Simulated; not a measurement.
Consider KNbO3 (space group P4mm, No. 99; a = 3.9750 Å, c = 4.1102 Å). Axes: x, y, z lie along a, b, c of the conventional cell.

Structures relaxed with plane-wave PAW DFT at the r2SCAN level (unnamed code 500 eV), no spin-orbit coupling, earlier PAW set.

Base:

Simulated powder pattern, Co Kα, λ = 1.79026 Å (kinematic, ideal powder, no thermal factors, no anomalous dispersion; the 10 strongest lines at most, above 2 %, up to 2θ = 90°):

| 2θ (°) | I/Imax (%) | hkl |
|---|---|---|
| 25.16 | 23 | (001) |
| 26.03 | 43 | (100) |
| 36.51 | 100 | (101) |
| 37.14 | 47 | (110) |
| 51.64 | 20 | (002) |
| 53.54 | 38 | (200) |
| 65.31 | 18 | (112) |
| 66.54 | 35 | (211) |
| 77.59 | 22 | (202) |
| 79.13 | 11 | (220) |

After one change:

Simulated powder pattern, Co Kα, λ = 1.79026 Å (kinematic, ideal powder, no thermal factors, no anomalous dispersion; the 10 strongest lines at most, above 2 %, up to 2θ = 90°):

```csv
2θ (°),I/Imax (%)
25.31,23
25.89,43
36.52,100
36.94,48
51.97,20
53.24,39
65.46,18
66.29,35
77.61,22
78.64,11
```

**Question.** Which change produced these results?
A) biaxial strain +0.52 %, plane normal [001], relaxed out of plane
B) isotropic strain −2.40 %
C) uniaxial strain ε_yy = +1.43 %

**Answer.** A, biaxial strain +0.52 %, plane normal [001], relaxed out of plane. Its volume per atom is 13.05 Å³ against 12.99 Å³, and its space group is P4mm (No. 99).

Whether these cells are dynamically stable was not tested. This is not the structure that KNbO3 has at room temperature and ambient pressure.
